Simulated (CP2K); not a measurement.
A self-consistent single point of Hf (P1, 4 atoms in the cell) with CP2K.

Level of theory: CP2K with PBE, GPW, DZVP-MOLOPT-SR-GTH basis, GTH-PBE potentials (GTH_POTENTIALS).

The change in words: lattice scaled by 0.98. Reference geometry:
```
Hf
1.0
    3.18216     0.00000     0.00000
   -1.59108     2.75583     0.00000
    0.00000     0.00000    10.23863
Hf
4
Cartesian
  0.03087   0.00637  -0.07653
 -0.00128   0.00667   5.09339
  0.00849   1.84701   2.60397
  1.55299   0.89578   7.73712
```

Reference input (self-consistent single point, DFT PBE, GPW, DZVP-MOLOPT-SR-GTH basis, GTH-PBE potentials (GTH_POTENTIALS)): CUTOFF = 500 Ry; REL_CUTOFF = 50 Ry; SMEAR/METHOD = FERMI_DIRAC; ELECTRONIC_TEMPERATURE = 580.23 K; KPOINTS/SCHEME = MONKHORST-PACK 7 7 2; GAMMA_CENTERED = T; XC_FUNCTIONAL = PBE; Hf/BASIS_SET = DZVP-MOLOPT-SR-GTH; Hf/POTENTIAL = GTH-PBE-q12; METHOD = GPW; EPS_DEFAULT = 1e-11; NGRIDS = 5. This run's input differs from it in these lines:

```diff
@@ -64,5 +64,5 @@
     &CELL
-      A 3.18216200 0.00000000 0.00000000
-      B -1.59108100 2.75583300 0.00000000
-      C 0.00000000 0.00000000 10.23862800
+      A 3.11851900 0.00000000 0.00000000
+      B -1.55925900 2.70071600 0.00000000
+      C 0.00000000 0.00000000 10.03385500
       PERIODIC XYZ
```

Output, abridged:

```
 SCF WAVEFUNCTION OPTIMIZATION

  Step     Update method      Time    Convergence         Total energy    Change
     1 NoMix/Diag. 0.30E+00      -     1.39504512      -198.1160379218 -1.98E+02
     2 Broy./Diag. 0.30E+00      -     0.01457420      -198.3444426504 -2.28E-01
     3 Broy./Diag. 0.30E+00      -     0.04434351      -197.5615886639  7.83E-01
     4 Broy./Diag. 0.30E+00      -     0.01398921      -197.0867078477  4.75E-01
     5 Broy./Diag. 0.30E+00      -     0.00211209      -196.9852441764  1.01E-01
     6 Broy./Diag. 0.30E+00      -     0.00114969      -196.9626960488  2.25E-02
   [... 7 lines left out ...]
    14 Broy./Diag. 0.30E+00      -     0.00000278      -196.9533703403  1.22E-05
    15 Broy./Diag. 0.30E+00      -     0.00000012      -196.9533678432  2.50E-06
    16 Broy./Diag. 0.30E+00      -     0.00000019      -196.9533666499  1.19E-06
    17 Broy./Diag. 0.30E+00      -     0.00000003      -196.9533669168 -2.67E-07
  *** SCF run converged in    17 steps ***

  Overlap energy of the core charge distribution:               0.00000000017058
  Self energy of the core charge distribution:               -290.15464296741749
  Core Hamiltonian energy:                                     62.56437988774015
  Hartree energy:                                              55.12306612429160
  Exchange-correlation energy:                                -24.48524632224300
  Electronic entropic energy:                                  -0.00092363924877
  Fermi energy:                                                 0.41645414776458

  Total energy:                                              -196.95336691675456
  Total energy (extrapolated to T->0):                       -196.95290509713018

   [... lines left out ...]

 STRESS| Analytical stress tensor [bar]
 STRESS|                        x                   y                   z
 STRESS|      x        1.02140257166E+05   3.52031400638E+03  -1.50517362144E+03
 STRESS|      y        3.52031400638E+03   9.77575494913E+04  -6.75148340374E+02
 STRESS|      z       -1.50517362144E+03  -6.75148340374E+02   1.01725107552E+05
 STRESS| 1/3 Trace                                             1.00540971403E+05
```

The run converged in 17 iterations. Against the reference run the free energy rises by 50.9 meV/atom, the pressure goes from 2.61 to 10.05 GPa and the largest force goes from 0.462 to 0.619 eV/Å.

The starting cell was generated: these elements placed on a structure prototype, without a prior relaxation; it need not be a known phase or ordering of this composition. Its atoms were displaced at random from the sites of space group no. 194. For this run, on top of that: lattice scaled by 0.98. Values carry the incompleteness of an atom-centred basis. With a pressure of about 10 GPa the cell is away from its equilibrium volume at this level.

Cost on one core of a shared machine: roughly 2 min.
